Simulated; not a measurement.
This input is the reference run, KI in the rock salt structure (space group Fm-3m, No. 225), computed with DFT with PBE, PAW potentials and a 420 eV plane-wave cutoff, no spin-orbit coupling:

Input:
```yaml
crystal:
  lattice:
    - [0, 3.5912140104, 3.5912140104]
    - [3.5912140104, 0, 3.5912140104]
    - [3.5912140104, 3.5912140104, 0]
  atoms:
    - { symbol: K, position: [0, 0, 0] }
    - { symbol: I, position: [0.5, 0.5, 0.5] }
basis: { ecutwfc: 420, ecutrho_ratio: 4, xc_grid: 2, fft_grid_basis: typed }
kpoints: { mp_grid: { grid: [8, 8, 8] } }
hamiltonian:
  xc: pbe
  dispersion: none
  pseudopotentials: { kind: paw }
scf: { occupations: { method: fermi_dirac, width: 0.05 }, convergence: { dr2_threshold: 0.0000000002 } }
output: { forces: true, stress: true }
checkpoint: { write: state.ck, write_every: 1000 }
```

**Question.** Write the input for this change: uniaxial strain ε_zz = +3.00 %, all other strain components held at zero; the atoms relax in the strained cell.

**Answer.** 
Input:
```yaml
crystal:
  lattice:
    - [0, 3.5912140104, 3.6989504307]
    - [3.5912140104, 0, 3.6989504307]
    - [3.5912140104, 3.5912140104, 0]
  atoms:
    - { symbol: K, position: [0, 0, 0] }
    - { symbol: I, position: [0.5, 0.5, 0.5] }
basis: { ecutwfc: 420, ecutrho_ratio: 4, xc_grid: 2, fft_grid_basis: typed }
kpoints: { mp_grid: { grid: [8, 8, 8] } }
hamiltonian:
  xc: pbe
  dispersion: none
  pseudopotentials: { kind: paw }
scf: { occupations: { method: fermi_dirac, width: 0.05 }, convergence: { dr2_threshold: 0.0000000002 } }
relax: { f_tol: 0.005, max_steps: 50 }
output: { forces: true, stress: true }
checkpoint: { write: state.ck, write_every: 1000 }
```
This is the input that was run.

No phonon test of stability was made.
